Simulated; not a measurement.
## Several settings converged on CoSn (P6/mmm, 6 atoms in the cell)

```xyz
6
Lattice="5.2198 0.0000 0.0000 -2.6099 4.5205 0.0000 0.0000 0.0000 4.1667" Properties=species:S:1:pos:R:3 pbc="T T T"
Co    -1.3050     2.2602     0.0000
Co     2.6099     0.0000     0.0000
Co     1.3050     2.2602     0.0000
Sn     2.6099     1.5068     2.0833
Sn     0.0000     3.0137     2.0833
Sn     0.0000     0.0000     0.0000
```

Base method: LDA (PW92), default PAW files made with PBE (plane waves).

Base settings: basis.ecutwfc = 30.9 Ry; kpoints.mp_grid.grid = 7 7 8; hamiltonian.xc = lda; hamiltonian.pseudopotentials = {kind: paw} (the program's default PAW files); scf.occupations.method = gaussian; scf.occupations.width = 0.0073 Ry.

Core times come from one kind of shared machine, to one figure; runs under 30 s give none.

**Zone-centre phonons against the cutoff**

In this ladder: phonons.method = dfpt.

The mesh stays at the base's, so the ladder's end is converged at best in this setting alone.

Frequencies are those of the unrelaxed cell, without the LO-TO term of polar crystals.

Only quantities that move along the ladder and can be compared are tabulated.

| basis.ecutwfc | highest zone-centre frequency (cm⁻¹) | lowest optical frequency (cm⁻¹) | core time / last (rough) |
|---|---|---|---|
| 15.4 Ry | 223.9 | 104.3 | 0.3 |
| 18.4 Ry | 286.0 | -88.1 | 0.3 |
| 26.1 Ry | 266.0 | 55.5 | 0.5 |
| 30.9 Ry | 264.9 | 50.2 | 1 |

Coarsest basis.ecutwfc that holds the lowest optical frequency within 10 cm⁻¹: not settled: the last two steps still differ by 5.3 cm⁻¹, over half the tolerance, so the ladder does not show it.

Coarsest basis.ecutwfc that holds the highest zone-centre frequency within 5 cm⁻¹ of the last step, with all finer ones: 26.1 Ry; the step before is off by 21 cm⁻¹.

**Zone-centre phonons against the mesh**

In this ladder: phonons.method = dfpt.

Frequencies are those of the unrelaxed cell, without the LO-TO term of polar crystals.

Only quantities that move along the ladder and can be compared are tabulated.

| kpoints.mp_grid.grid | highest zone-centre frequency (cm⁻¹) | lowest optical frequency (cm⁻¹) | core time / last (rough) |
|---|---|---|---|
| 2 2 2 | 297.0 | 108.4 | 0.2 |
| 3 3 3 | 258.2 | 99.9 | 0.3 |
| 4 4 4 | 260.0 | 78.1 | 1.0 |
| 5 5 5 | 266.4 | 39.0 | 1 |

Coarsest kpoints.mp_grid.grid that holds the lowest optical frequency within 10 cm⁻¹: not settled: the last two steps still differ by 39 cm⁻¹, over half the tolerance, so the ladder does not show it.

Coarsest kpoints.mp_grid.grid that holds the highest zone-centre frequency within 10 cm⁻¹: not settled: the last two steps still differ by 6.3 cm⁻¹, over half the tolerance, so the ladder does not show it.

On the base run: the starting cell comes from a database of computed structures (which also holds hypothetical and non-ambient phases and stackings), without a prior relaxation at this level. Its lattice was rescaled by up to half a per cent. Spin polarisation is off. In the base run, with a pressure of about -4 GPa the cell is away from its equilibrium volume at this level.

Keys are those of the program.
